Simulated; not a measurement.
## Short convergence ladders for SrF₂ (I4mm, 3 atoms in the cell)

```xyz
3
Lattice="0.0000 2.8855 2.8855 2.8855 0.0000 2.8855 2.8855 2.8855 0.0000" Properties=species:S:1:pos:R:3 pbc="T T T"
Sr     0.0000     0.0000     0.0500
F      1.4427     1.4427     1.4427
F      4.3282     4.3282     4.3282
```

Base method: PBE (plane waves, PAW).

Base settings: basis.ecutwfc = 30.9 Ry; kpoints.mp_grid.grid = 7 7 7; hamiltonian.xc = pbe; hamiltonian.pseudopotentials = {kind: paw} (the program's default PAW files); scf.occupations.method = fermi_dirac; scf.occupations.width = 0.0015 Ry.

The count of work is k-points × plane waves × bands × iterations; it is no time. 

**The cutoff for other potential files**

Level: DFT, PBE, plane waves, harder PAW files (source: dft).

In this ladder: hamiltonian.pseudopotentials = {kind: paw, source: dft}.

The second cell is the first with its lattice scaled by 0.98.

The mesh stays at the base's, so the ladder's end is converged at best in this setting alone.

The first pressure column holds the program's estimate of the finite-basis (Pulay) stress, which hides part of the cutoff error; the other is without it.

Only quantities that move along the ladder and can be compared are tabulated.

```csv
basis.ecutwfc,free energy less the last step's (meV/atom),energy of the compressed cell less the first (meV/atom),pressure (GPa),pressure without the Pulay estimate (GPa),largest difference of a force vector from the last step's (eV/Å),count of work / last
34.5 Ry,2143.94,28.82,3.90,-78.14,0.013,0.10
42.6 Ry,531.63,29.87,2.96,-23.95,0.002,0.14
54 Ry,57.40,34.62,3.28,-1.16,0.001,0.20
65.4 Ry,3.58,34.48,3.26,2.83,0.000,0.28
77.2 Ry,0.21,34.45,3.26,3.25,0.000,0.35
92.6 Ry,0.12,34.45,3.26,3.26,0.000,0.47
115.8 Ry,0.07,34.44,3.26,3.26,0.000,0.65
154.3 Ry,0.00,34.44,3.26,3.26,0.000,1.0
```

Coarsest basis.ecutwfc that holds the forces within 0.01 eV/Å of the last step, with all finer ones: 42.6 Ry, at 0.14 of the last step's count of work; the step before is off by 0.013 eV/Å.

Coarsest basis.ecutwfc that holds the pressure without the Pulay estimate within 0.1 GPa of the last step, with all finer ones: 77.2 Ry, at 0.35 of the last step's count of work; the step before is off by 0.44 GPa.

Coarsest basis.ecutwfc that holds the energy of the compressed cell less the first within 2 meV/atom of the last step, with all finer ones: 54 Ry, at 0.20 of the last step's count of work; the step before is off by 4.6 meV/atom.

The energy difference between the two cells stays within 1 meV/atom of the last step's from 54 Ry on, the total only from 77.2 Ry on: much of the error is common to both cells and cancels.

At the lowest cutoff the pressure without the Pulay estimate lies 81.4 GPa under the last step's, the usual sign of Pulay stress in an incomplete plane-wave basis.

**The density cutoff**

The second cell is the first with its lattice scaled by 0.98.

The mesh stays at the base's, so the ladder's end is converged at best in this setting alone.

Only quantities that move along the ladder and can be compared are tabulated.

```tsv
basis.ecutrho_ratio	free energy less the last step's (meV/atom)	energy of the compressed cell less the first (meV/atom)	pressure (GPa)	gap on the mesh (eV)
2	-3.09	32.02	3.79	7.030
3	0.13	34.46	3.25	7.048
4	0.01	34.47	3.27	7.048
5	0.01	34.47	3.27	7.048
6	0.01	34.47	3.27	7.048
8	0.00	34.47	3.27	7.048
10	0.00	34.47	3.27	7.048
12	0.00	34.47	3.27	7.048
16	0.00	34.47	3.27	7.048
```

Coarsest basis.ecutrho_ratio that holds the free energy within 2 meV/atom of the last step, with all finer ones: 3; the step before is off by 3.1 meV/atom.

Coarsest basis.ecutrho_ratio that holds the energy of the compressed cell less the first within 2 meV/atom of the last step, with all finer ones: 3; the step before is off by 2.4 meV/atom.

Coarsest basis.ecutrho_ratio that holds the pressure within 0.2 GPa of the last step, with all finer ones: 3; the step before is off by 0.52 GPa.

**The relaxed cell against the cutoff**

On SrF₂ (Fm-3m, 3 atoms in the cell): atoms on their sites.

In this ladder: relax = cell and atoms.

The mesh stays at the base's, so the ladder's end is converged at best in this setting alone.

Only quantities that move along the ladder and can be compared are tabulated.

| basis.ecutwfc | relaxed volume (Å³/atom) | relaxation steps |
|---|---|---|
| 15.4 Ry | 16.327 | 32 |
| 21.7 Ry | 16.694 | 16 |
| 26.1 Ry | 16.716 | 11 |
| 30.9 Ry | 16.735 | 7 |
| 37.1 Ry | 16.747 | 5 |
| 46.3 Ry | 16.744 | 5 |
| 61.7 Ry | 16.745 | 5 |

Coarsest basis.ecutwfc that holds the relaxed volume within 0.084 Å³/atom of the last step, with all finer ones: 21.7 Ry; the step before is off by 0.42 Å³/atom.

At the lowest cutoff the cell relaxes to a volume 2.5 % smaller than at the highest. The program relaxes on a stress corrected for the finite basis.

On the base run: the starting cell has typed, rounded lattice constants, without a prior relaxation at this level. Its lattice was rescaled by up to half a per cent. One atom was moved a little off its site on purpose.

Left out of this page: 1 run of the series failed or unconverged.

Keys are those of the program.
